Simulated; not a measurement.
Starting geometry of a relaxation of a model of amorphous In₁₆Sb₄O₃₄, as a machine-learned potential (CHGNet) left it. It is a model cell: composition and starting density were chosen by hand, and all elements were melted together. Formal charges balance with In(III), Sb(V) and O(−II).

```
In8O17Sb2
1.0
    9.08609     0.00000     0.00000
    0.00000     9.08609     0.00000
    0.00000     0.00000     9.08609
In Sb O
16 4 34
Direct
  0.82630   0.52984   0.67436
  0.64724   0.21533   0.75026
  0.36995   0.64854   0.24716
  0.83934   0.08186   0.11115
  0.38341   0.32185   0.11230
  0.07982   0.54441   0.97797
  0.20300   0.01473   0.86818
  0.23956   0.77015   0.57588
  0.99965   0.05211   0.56068
  0.15587   0.96940   0.22693
  0.70420   0.26076   0.37146
  0.80935   0.85532   0.80570
  0.62988   0.85653   0.43135
  0.72324   0.53321   0.06796
  0.05363   0.37981   0.32769
  0.50491   0.63641   0.82019
  0.51204   0.94423   0.02361
  0.92159   0.71198   0.32011
  0.22524   0.37012   0.71339
  0.36790   0.18599   0.45558
  0.03918   0.47037   0.75187
  0.39620   0.12572   0.98482
  0.12419   0.17696   0.72411
  0.48603   0.53556   0.07263
  0.94318   0.53853   0.16824
  0.41400   0.25182   0.66745
  0.55728   0.07873   0.48255
  0.88369   0.65084   0.89847
  0.67434   0.71668   0.65998
  0.63469   0.76977   0.97169
  0.70949   0.67413   0.28337
  0.94887   0.86300   0.16264
  0.08116   0.86537   0.71921
  0.23354   0.01066   0.48480
  0.25901   0.17844   0.26242
  0.74408   0.33575   0.57975
  0.86512   0.86896   0.45953
  0.63109   0.98962   0.20422
  0.14097   0.75257   0.35375
  0.74924   0.29869   0.14895
  0.65669   0.44224   0.84365
  0.43116   0.73864   0.44728
  0.48302   0.33617   0.34232
  0.32029   0.57367   0.69524
  0.34687   0.85697   0.14198
  0.06225   0.08934   0.04011
  0.24840   0.38764   0.92621
  0.68123   0.05422   0.92400
  0.94913   0.54804   0.46354
  0.81139   0.05303   0.68677
  0.21580   0.48302   0.19203
  0.93916   0.17605   0.35950
  0.39619   0.87278   0.84006
  0.21519   0.34774   0.49577
```

The numbers are results of PBE, scalar-relativistic without spin-orbit coupling (plane waves to 420 eV, PAW), not measurements. Sampling: the zone centre alone; Fermi-Dirac width 0.02 eV; no spin polarisation. The cell may change its volume, not its shape.

Bonds are counted up to In-In 3.12 Å, In-Sb 3.09 Å, In-O 2.76 Å, Sb-Sb 3.25 Å, Sb-O 2.46 Å, O-O 1.58 Å. Two cations that share two anions don't count as bonded, nor two that share one unless they lie closer than In-In 3.04 Å, In-Sb 3.01 Å, Sb-Sb 2.97 Å.

Q: What does the relaxation do?

A: The energy falls by 4 meV/atom in 11 steps, and the largest force component goes from 0.32 to 0.019 eV/Å. The run converged. The volume changes by +0.4 %, to 752.9 Å³ (the energy change holds a step of up to some meV/atom where a fresh plane-wave basis is taken at the new cell). Stress components of up to 2.6 GPa stay. Mean coordination at one set of cut-offs (metal atoms count anions alone where O, N, F or Cl are present): In 5.69 to 5.62, Sb 6.00 to 6.00, O 3.38 to 3.35.

Q: Which 12 atoms move most, and how (Å, apart from the cell's own change and a common shift)?

A: 
| atom | dx | dy | dz |
|---|---|---|---|
| O28 | 0.21 | 0.17 | -0.26 |
| O21 | -0.14 | -0.31 | 0.07 |
| In14 | -0.13 | -0.04 | 0.13 |
| O23 | 0.16 | -0.04 | -0.06 |
| O44 | -0.12 | 0.08 | 0.08 |
| O24 | -0.07 | -0.03 | 0.14 |
| O26 | 0.06 | 0.12 | -0.02 |
| O25 | -0.10 | 0.01 | -0.09 |
| O33 | 0.05 | 0.09 | -0.07 |
| In3 | -0.10 | -0.02 | 0.06 |
| O41 | 0.05 | 0.08 | 0.07 |
| O36 | -0.06 | 0.10 | -0.02 |
